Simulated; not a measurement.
Base system: BaLiF$_{3}$ in the cubic perovskite structure (space group Pm-3m, No. 221; a = 3.958 Å; a cell from a computed database, its experimental status unchecked). Axes: x, y, z lie along the cube axes.

It is then changed as follows: the cell is stretched by 4.79 % along x with no lateral relaxation; the atoms relax in the strained cell.

Levels (PAW): PBEsol (420 eV, no SOC); r2SCAN (500 eV, scalar-relativistic without spin-orbit coupling).

The geometry is relaxed with PBEsol.

```
Item                           Result
--------------------------  ---------
PBEsol band gap               6.25 eV
PBEsol smallest direct gap    6.29 eV
PBEsol pressure             -3.15 GPa
```

With r2SCAN at the same geometry, the band gap increases by 0.79 eV, from 6.25 eV to 7.04 eV; the smallest direct gap grows by 0.79 eV to 7.08 eV; the pressure increases by 1.093 GPa to -2.05 GPa.

Single points use the geometry relaxed with PBEsol. Their cutoffs differ, which shifts pressures a little. No phonon test of stability was made. Many cubic perovskites are stable only at high temperature; tilts and polar distortions were not tested.
